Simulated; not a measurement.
Cell and atoms of amorphous Ge40:

```xyz
40
Lattice="9.6944 0.0000 0.0000 0.0000 9.6944 0.0000 0.0000 0.0000 9.6944" Properties=species:S:1:pos:R:3 pbc="T T T"
Ge     1.8993     2.8245     0.5059
Ge     3.2152     8.5496     5.8322
Ge     7.4343     2.7099     6.0044
Ge     0.2775     8.9881     1.9170
Ge     6.1379     8.2693     0.6381
Ge     9.2020     5.7784     8.2492
Ge     5.0193     2.6908     6.9636
Ge     9.6657     3.7620     1.8156
Ge     1.8152     4.9155     5.2137
Ge     6.4489     4.4027     4.2473
Ge     7.9261     2.4414     0.4147
Ge     8.2605     9.5877     0.1525
Ge     2.7799     5.7674     2.9325
Ge     6.8366     6.1585     9.1159
Ge     3.1328     6.1750     7.0802
Ge     5.3877     1.9766     0.8817
Ge     8.9230     3.2928     7.9437
Ge     0.4888     9.2672     8.2060
Ge     2.3542     0.6226     1.5687
Ge     6.7969     8.2741     6.6774
Ge     9.5919     0.5507     4.0272
Ge     6.5164     8.1094     3.1657
Ge     4.7830     0.1118     7.4277
Ge     8.1875     6.2569     3.5679
Ge     4.7766     4.8015     8.4066
Ge     9.6701     3.1244     4.3693
Ge     9.3281     6.5017     5.8063
Ge     2.7580     2.5447     5.8486
Ge     1.3398     1.9512     7.8998
Ge     3.9409     8.0370     3.3501
Ge     7.2446     0.3361     4.7458
Ge     1.7344     7.1311     9.1006
Ge     6.5789     4.4887     1.5043
Ge     5.3115     6.6048     5.2778
Ge     3.7938     8.9403     9.5961
Ge     0.7083     8.7303     5.8182
Ge     0.5830     6.3909     1.7597
Ge     3.5109     1.0290     3.8179
Ge     5.8086     1.9634     3.4056
Ge     3.8800     4.2361     1.0448
```

Computed with PBE, scalar-relativistic without spin-orbit coupling (plane waves to 420 eV, PAW).

It comes from a melt-quench run on a machine-learned potential (CHGNet), relaxed afterwards by DFT. The hot cell started wider than the set density and was brought back towards it in steps. It is the lowest in DFT energy of 4 quenches. It is a model cell: composition and starting density were chosen by hand, and all elements were melted together. No dispersion term was used. A short ab initio anneal came between quench and relaxation. Its density started from a set value of 5.29 and ended at 5.29 g/cm³. The quench (nominally 32 K/ps over its main leg) was far faster than any real one, so the model tends to hold more defects than a real film. One small periodic cell is one sample of the glass; other quenches scatter about these values. The volume was held where the preparation left it, at a PBE pressure of -0.3 GPa (tension). Stress components on the final sampling reach 1.1 GPa. On a 2×2×2 Γ-centred mesh force components of up to 0.37 eV/Å stay, since the relaxation ran on one k-point at (1/4, 1/4, 1/4). Cycles of charging lowered its energy after that relaxation.

Neighbours within Ge-Ge 2.85 Å count as bonded.

Task: Give the coordination numbers, mean bond lengths and angles.

Result: 
```json
{
  "Mean coordination of Ge": "4.20 (2 with 3, 28 with 4, 10 with 5)",
  "Mean Ge-Ge bond": "2.604 Å (spread 0.089 Å, 84 counted)",
  "Bond angle at Ge": "mean 106.4°, spread 19.3°"
}
```

Task: Which atoms depart from the most common coordination of their element?

Result: Ge3 has 5 (Ge17 2.51 Å, Ge7 2.60 Å, Ge10 2.63 Å, Ge31 2.69 Å, Ge26 2.80 Å); Ge9 has 5 (Ge15 2.61 Å, Ge13 2.62 Å, Ge28 2.63 Å, Ge26 2.70 Å, Ge27 2.76 Å); Ge10 has 5 (Ge24 2.63 Å, Ge3 2.63 Å, Ge39 2.66 Å, Ge34 2.68 Å, Ge33 2.75 Å); Ge11 has 5 (Ge17 2.53 Å, Ge12 2.58 Å, Ge8 2.59 Å, Ge16 2.62 Å, Ge33 2.68 Å); Ge20 has 3 (Ge34 2.64 Å, Ge23 2.64 Å, Ge31 2.65 Å); Ge30 has 5 (Ge22 2.58 Å, Ge13 2.58 Å, Ge2 2.64 Å, Ge38 2.76 Å, Ge34 2.77 Å); Ge31 has 5 (Ge21 2.46 Å, Ge39 2.55 Å, Ge22 2.59 Å, Ge20 2.65 Å, Ge3 2.69 Å); Ge32 has 5 (Ge18 2.63 Å, Ge15 2.64 Å, Ge37 2.72 Å, Ge6 2.74 Å, Ge35 2.79 Å); Ge33 has 5 (Ge14 2.68 Å, Ge11 2.68 Å, Ge10 2.75 Å, Ge40 2.75 Å, Ge16 2.85 Å); Ge34 has 3 (Ge20 2.64 Å, Ge10 2.68 Å, Ge30 2.77 Å; Ge2 at 2.91 Å just beyond; Ge15 at 2.86 Å just beyond; Ge22 at 2.86 Å just beyond); Ge37 has 5 (Ge13 2.57 Å, Ge4 2.62 Å, Ge8 2.70 Å, Ge32 2.72 Å, Ge24 2.77 Å); Ge40 has 5 (Ge1 2.49 Å, Ge25 2.56 Å, Ge13 2.67 Å, Ge16 2.72 Å, Ge33 2.75 Å).

Task: What Bader charges do the atoms carry, from a run on one k-point at (1/4, 1/4, 1/4)?

Result: Means (range): Ge -0.00 e (-0.09 to +0.09).
```csv
atom,charge (e)
Ge1,-0.01
Ge2,-0.01
Ge3,+0.03
Ge4,+0.00
Ge5,+0.00
Ge6,+0.08
Ge7,-0.00
Ge8,-0.00
Ge9,-0.05
Ge10,-0.03
Ge11,-0.09
Ge12,+0.04
Ge13,+0.02
Ge14,-0.04
Ge15,-0.02
Ge16,+0.08
Ge17,-0.05
Ge18,-0.03
Ge19,+0.00
Ge20,+0.02
Ge21,-0.03
Ge22,-0.03
Ge23,+0.00
Ge24,+0.04
Ge25,+0.01
Ge26,+0.09
Ge27,-0.02
Ge28,+0.02
Ge29,-0.01
Ge30,-0.02
Ge31,-0.04
Ge32,+0.04
Ge33,+0.09
Ge34,+0.00
Ge35,-0.01
Ge36,-0.01
Ge37,-0.01
Ge38,+0.01
Ge39,-0.02
Ge40,-0.07
```
